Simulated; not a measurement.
Step 3 of the relaxation of B on the Si site + C on the Si site in ordered Si7Ge alloy, charge −1: positions (Å) and forces (eV/Å). Computed with PBE, PAW (plane waves to 420 eV). 2×2×2 shifted k-points, no spin polarisation. The relaxation began from the geometry relaxed at the charge before, with small random moves.

```
64
Lattice="11.0023 0.0000 0.0000 0.0000 11.0023 0.0000 0.0000 0.0000 11.0023" Properties=species:S:1:pos:R:3:forces:R:3 pbc="T T T"
Ge     0.1270     0.1838     0.1886    0.0080    0.2440    0.2366
C      0.1203     2.6625     2.6582   -0.0873   -0.1518   -0.0970
B      1.1736     1.6350     1.6392    0.0772   -0.1395   -0.1128
Si     1.2160     3.8806     3.8773   -0.0030   -0.0450    0.0069
Si     2.5286     0.2222     2.6419   -0.0866    0.0867   -0.0576
Si     2.5189     2.6321     0.2339   -0.0208   -0.0145    0.0225
Si     4.0673     1.3727     4.0681   -0.0004    0.0026    0.0127
Si     4.0633     4.0649     1.3760    0.0016    0.0063   -0.0095
Ge     0.0082     0.0487     5.4334    0.0013    0.0138    0.0116
Si    -0.0029     2.7454     8.2620    0.0152   -0.0100   -0.0029
Si     1.3920     1.3835     6.8937   -0.0024    0.0010   -0.0123
Si     1.4066     4.0597     9.6574    0.0142    0.0091    0.0017
Si     2.7499    -0.0014     8.2728   -0.0034    0.0319   -0.0160
Si     2.6883     2.7338     5.4297    0.0286    0.0065    0.0318
Si     4.0134     1.4132     9.7058    0.0043   -0.0033    0.0158
Si     4.0787     4.0983     6.8626   -0.0170    0.0059    0.0018
Ge     0.0070     5.4302     0.0545   -0.0037    0.0171   -0.0047
Si     0.0007     8.2555     2.7488    0.0079    0.0114    0.0145
Si     1.3938     6.8858     1.3901   -0.0032    0.0100   -0.0172
Si     1.4115     9.6511     4.0674   -0.0118   -0.0119   -0.0071
Si     2.6942     5.4305     2.7417    0.0114    0.0164   -0.0166
Si     2.7478     8.2674     0.0050    0.0242   -0.0032    0.0222
Si     4.0801     6.8628     4.1048    0.0165   -0.0025    0.0083
Si     4.0182     9.7018     1.4179   -0.0005   -0.0147   -0.0199
Ge     0.0129     5.4161     5.4238   -0.0032   -0.0034   -0.0338
Si     0.0034     8.2645     8.2684   -0.0159   -0.0118   -0.0214
Si     1.3913     6.8638     6.8675   -0.0055   -0.0180    0.0071
Si     1.3763     9.6719     9.6756   -0.0321    0.0143    0.0316
Si     2.7449     5.4777     8.2659    0.0013   -0.0066    0.0037
Si     2.7476     8.2615     5.4860   -0.0137    0.0049   -0.0158
Si     4.1070     6.8913     9.6157   -0.0123   -0.0007   -0.0059
Si     4.1082     9.6139     6.8948    0.0118   -0.0053   -0.0019
Ge     5.4802     0.0032     0.0042    0.0035   -0.0085    0.0084
Si     5.4927     2.7486     2.7486    0.0097   -0.0186    0.0140
Si     6.8986     1.3851     1.3913   -0.0038    0.0105   -0.0124
Si     6.9087     4.0971     4.1057   -0.0142    0.0173   -0.0112
Si     8.3313     0.0534     2.7363    0.0247    0.0270   -0.0150
Si     8.3272     2.7345     0.0583    0.0216   -0.0279    0.0095
Si     9.8636     1.5692     3.8732    0.0037    0.0002   -0.0258
Si     9.8595     3.8725     1.5707    0.0087   -0.0332    0.0013
Ge     5.4898     0.0054     5.4826   -0.0032    0.0112   -0.0070
Si     5.4733     2.7364     8.2774   -0.0046    0.0156    0.0020
Si     6.9192     1.3951     6.8623   -0.0057   -0.0190    0.0058
Si     6.9176     4.0972     9.6435    0.0188    0.0001    0.0125
Si     8.2619     0.0028     8.2588   -0.0037   -0.0085   -0.0010
Si     8.3440     2.7407     5.4173   -0.0062   -0.0048   -0.0165
Si     9.6483     1.3630     9.6457    0.0162   -0.0195    0.0397
Si     9.6158     4.1022     6.8838    0.0147   -0.0003    0.0044
Ge     5.4859     5.4790     0.0071    0.0093   -0.0054    0.0159
Si     5.4786     8.2763     2.7448   -0.0143   -0.0033   -0.0168
Si     6.9183     6.8594     1.3968    0.0019   -0.0152    0.0040
Si     6.9235     9.6434     4.1026    0.0056   -0.0030   -0.0008
Si     8.3417     5.4103     2.7469   -0.0074    0.0186   -0.0056
Si     8.2627     8.2561     0.0041   -0.0187   -0.0118    0.0055
Si     9.6182     6.8779     4.1070   -0.0020    0.0025   -0.0016
Si     9.6500     9.6390     1.3657    0.0285    0.0388   -0.0113
Ge     5.5027     5.4899     5.4938   -0.0020   -0.0008    0.0053
Si     5.4992     8.2486     8.2512   -0.0012   -0.0034    0.0075
Si     6.8911     6.8881     6.8924   -0.0003    0.0003   -0.0104
Si     6.8867     9.6109     9.6139   -0.0047    0.0085   -0.0008
Si     8.2529     5.4890     8.2520   -0.0089    0.0060    0.0070
Si     8.2535     8.2479     5.4928    0.0045   -0.0068    0.0089
Si     9.6102     6.8617     9.6377    0.0185   -0.0127    0.0087
Si     9.6103     9.6343     6.8645    0.0101    0.0066   -0.0004
```

The cell's energy here lies 0.015 eV above the relaxed end, reached after 5 steps.
